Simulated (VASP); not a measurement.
Bulk modulus of rock-salt oxides and chalcogenides of divalent metals: PBEsol against PBE

VASP (plane waves, PAW); cells keep the symmetry of their structure type. Static lattice, from a third-order Birch-Murnaghan fit over five volumes at each level.

Here x stands for PBE B0 and y for PBEsol B0.

```
solid  PBE B0 (GPa)  PBEsol B0 (GPa)  cut-off (eV)
-----  ------------  ---------------  ------------
BaTe           28.3             31.7           520
SrTe           32.3             35.6           520
BaS            41.3                ?           520
PbSe           46.5             53.1           520
BaO            67.9             76.4           520
MgS            74.7             78.9           520
```

Q: Using a straight line, estimate the missing y at x = 41.3 from the other rows, showing the fit.

A: With u = x - 50, the rows have u = -21.700, -17.700, -3.500, 17.900, 24.700. Means: u -0.060000, y 55.14. About the means, the sum of products is 1829.1 and the sum of squares of u is 1726.9; the slope is their ratio. Least squares gives y = 55.20 + 1.0592·u. Residuals (row less fit): -0.52, -0.85, 1.61, 2.24, -2.46; standard error 2.21 (degrees of freedom: 3). The slope is 1.06 with a standard error of 0.053. At the withheld row, u = -8.700, so y = 55.20 + 1.0592 × (-8.700) = 45.98 GPa. The calculation gives 45.9 GPa, 0.08 GPa below the prediction (0.2 % of the range of y in the table). The row lies between fitted rows. From the scatter of the fitted rows alone, a prediction at this place has a standard error of 2.46 GPa, so the miss is 0.0 times that.

The rows are a random draw from the solids of this series computed here; series whose standard error about the line passes 12 to 30 % of the range of y, or with no trend, aren't shown in this form.
